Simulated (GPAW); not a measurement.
GPAW run on Si2Mo (P1, 3 atoms in the cell): self-consistent single point

Level of theory: PBE, GPAW PAW datasets PBE (gpaw-data 1.0.1) (plane waves; GPAW 25.7.0).

This input was run:

```python
from ase import Atoms
from ase.units import GPa
from gpaw import GPAW

atoms = Atoms(['Si', 'Si', 'Mo'],
              cell=[[-1.602130, 1.602130, 3.908095],
                    [1.602130, -1.602130, 3.908095],
                    [1.602130, 1.602130, -3.908095]],
              scaled_positions=[[0.663601, 0.661396, -0.000067],
                                [0.337876, 0.332339, -0.004021],
                                [-0.001477, 0.006264, 0.004089]],
              pbc=True)

calc = GPAW(mode={'name': 'pw', 'ecut': 550},
            xc='PBE',
            kpts={'size': (6, 6, 8), 'gamma': True},
            occupations={'name': 'methfessel-paxton', 'width': 0.05, 'order': 0},
            nbands=-9,
            convergence={'density': 1e-05},
            symmetry={'symmorphic': False, 'tolerance': 0.0005},
            maxiter=120)

atoms.calc = calc

energy = atoms.get_potential_energy()
print('Energy (eV):', round(energy, 6))
forces = atoms.get_forces()
print('Forces (eV/Ang):')
print(forces.round(5))
stress = atoms.get_stress()
print('Stress (GPa, Voigt):', (stress / GPa).round(4))
```

Output (repeated stretches shortened):

```
Input parameters:
  convergence: {density: 1e-05}
  kpts: {gamma: True,
         size: (6, 6, 8)}
  maxiter: 120
  mode: {ecut: 550,
         name: pw}
  nbands: -9
  occupations: {name: methfessel-paxton,
                order: 0,
                width: 0.05}
  symmetry: {symmorphic: False,
             tolerance: 0.0005}
  xc: PBE

species:
  Si:
    name: Silicon
    Z: 14.0
    valence: 4
    core: 10
    charge: 0.0
    file: Si.PBE.gz

    # Using partial waves for Si as LCAO basis

  Mo:
    name: Molybdenum
    Z: 42.0
    valence: 14
    core: 28
    charge: 0.0
    file: Mo.PBE.gz

    # Using partial waves for Mo as LCAO basis

Reference energy: -125906.761132  # eV

Spin-paired calculation

Convergence criteria:
 Maximum [total energy] change in last 3 cyles: 0.0005 eV / valence electron
 Maximum integral of absolute [dens]ity change: 1e-05 electrons / valence electron
 Maximum integral of absolute [eigenst]ate change: 4e-08 eV^2 / valence electron
 Maximum number of scf [iter]ations: 120

Symmetries present (total): 1
Symmetries with fractional translations: 0
288 k-points: 6 x 6 x 8 Monkhorst-Pack grid + [1/12,1/12,1/16]
148 k-points in the irreducible part of the Brillouin zone
       k-points in crystal coordinates                weights
   0:     0.00000000    0.00000000    0.00000000          1/288
   1:     0.00000000    0.00000000    0.12500000          2/288
   2:     0.00000000    0.00000000    0.25000000          2/288
   [... 7 lines left out ...]
          ...
 147:     0.50000000    0.50000000    0.50000000          1/288

Wave functions: Plane wave expansion
  Cutoff energy: 550.000 eV
  Number of coefficients (min, max): 1156, 1203
  Pulay-stress correction: 0.000000 eV/Ang^3 (de/decut=0.000000)

Occupation numbers: Methfessel-Paxton:
  width: 0.0500  # eV
  order: 0

Eigensolver

Densities:
  Coarse grid: 25*25*25 grid
  Fine grid: 50*50*50 grid
  Total Charge: 0.000000

Density mixing:
  Method: separate
  Backend: pulay
  Linear mixing parameter: 0.05
  old densities: 5
  Damping of long wavelength oscillations: 50

Hamiltonian:
  XC and Coulomb potentials evaluated on a 50*50*50 grid
  External potential:
    NoExternalPotential

XC parameters: PBE with 2 nearest neighbor stencil

Number of atoms: 3
Number of atomic orbitals: 21
Number of bands in calculation: 20
Number of valence electrons: 22
Bands to converge: occupied

Density initialized from atomic densities
  20 bands from LCAO basis set

Atomic positions and initial magnetic moments

Positions:
   0 Si    -0.003640    0.003425    5.178476    ( 0.0000,  0.0000,  0.0000)
   1 Si    -0.015313    0.002429    2.634978    ( 0.0000,  0.0000,  0.0000)
   2 Mo     0.018953   -0.005851    0.002728    ( 0.0000,  0.0000,  0.0000)

Unit cell:
           periodic     x           y           z      points  spacing
  1. axis:    yes   -1.602130    1.602130    3.908095    25     0.1186
  2. axis:    yes    1.602130   -1.602130    3.908095    25     0.1186
  3. axis:    yes    1.602130    1.602130   -3.908095    25     0.0906

  Lengths:   4.517394   4.517394   4.517394
  Angles:  138.455026 138.455026  60.206815

Effective grid spacing dv^(1/3) = 0.1369

     iter     time        total  log10-change:
                         energy   eigst   dens
iter:   1 --:--:--   -24.469368
iter:   2 --:--:--   -24.244733   -0.78  -1.11
iter:   3 --:--:--   -23.566967   -1.28  -1.14
iter:   4 --:--:--   -23.574597   -2.93  -1.29
iter:   5 --:--:--   -23.526835   -1.74  -1.35
iter:   6 --:--:--   -23.503881   -2.91  -2.04
iter:   7 --:--:--   -23.502289   -3.64  -2.20
iter:   8 --:--:--   -23.502783c  -4.20  -2.69
iter:   9 --:--:--   -23.502076c  -4.59  -2.59
iter:  10 --:--:--   -23.502079c  -5.92  -3.60
iter:  11 --:--:--   -23.502078c  -7.57c -3.74
iter:  12 --:--:--   -23.502071c  -6.37  -3.76
iter:  13 --:--:--   -23.502071c  -7.18  -3.84
iter:  14 --:--:--   -23.502070c  -7.32  -3.92
iter:  15 --:--:--   -23.502070c  -7.01  -3.94
iter:  16 --:--:--   -23.502070c  -8.01c -4.21
iter:  17 --:--:--   -23.502070c  -9.05c -4.70
iter:  18 --:--:--   -23.502070c  -8.47c -4.81
iter:  19 --:--:--   -23.502070c  -9.04c -4.89
iter:  20 --:--:--   -23.502070c  -8.80c -4.93
iter:  21 --:--:--   -23.502070c -10.20c -5.38c

Converged after 21 iterations.

Dipole moment: (-0.310853, 0.256319, -0.363115) |e|*Ang

Energy contributions relative to reference atoms: (reference = -125906.761132)

Kinetic:         +2.596819
Potential:       -2.926602
External:        +0.000000
XC:             -22.874760
Entropy (-ST):   -0.000033
Local:           -0.297509
SIC:             +0.000000
--------------------------
Free energy:    -23.502086
Extrapolated:   -23.502070

Showing only first 2 kpts
 Kpt  Band  Eigenvalues  Occupancy
  0     9      9.57215    2.00000
  0    10     12.43838    0.00000
  0    11     15.37758    0.00000
  0    12     15.41817    0.00000

  1     9     10.71291    2.00000
  1    10     10.91232    2.00000
  1    11     14.44792    0.00000
  1    12     15.35957    0.00000

Fermi level: 12.13526

No gap
No difference between direct/indirect transitions
Energy (eV): -23.50207

Forces in eV/Ang:
  0 Si    0.08166   -0.05606    0.45881
  1 Si    0.21508   -0.03540   -0.40927
  2 Mo   -0.29676    0.09147   -0.04964

Stress tensor:
    -0.022513     0.000394     0.000771
     0.000394    -0.022732     0.000277
     0.000771     0.000277    -0.035605
Stress (GPa, Voigt): [-3.6071 -3.6421 -5.7046  0.0443  0.1236  0.0632]
```

The run converged in 21 iterations. GPAW prints stress with tension positive.

The starting cell comes from a database of computed structures (which also holds hypothetical and non-ambient phases and stackings), without a prior relaxation at this level. Its atoms were displaced at random from the sites of space group no. 139. Spin polarisation is off. With a pressure of about 4 GPa the cell is away from its equilibrium volume at this level.

Cost on one core of a shared machine: roughly 2 min.
